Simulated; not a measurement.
Consider WC (space group P-6m2, No. 187; a = 2.9225 Å, c = 2.8462 Å; relaxed with 0.1 eV smearing). Axes: x lies along a and z along c of the hexagonal cell.

Computed with PBE, no spin-orbit coupling.

Before the change:

| Property | Value |
|---|---|
| Shortest interatomic distance | 2.207 Å |

Perturbation: tensor shear ε_xz = +2.00 % (engineering shear γ = 0.0400); the atoms relax in the strained cell.

Q: Estimate the effect on the stress, energy relative to the base and shortest interatomic distance.

A: The stress (xx, yy, zz, yz, xz, xy; compression positive) is (0.8, 0.5, 0.7, 0.0, -11.9, 0.0) GPa; the energy rises by 16 meV/atom; the shortest interatomic distance shrinks by 0.036 Å (2.207 Å → 2.171 Å).

Whether these cells are dynamically stable was not tested. The final runs are not spin-polarised.
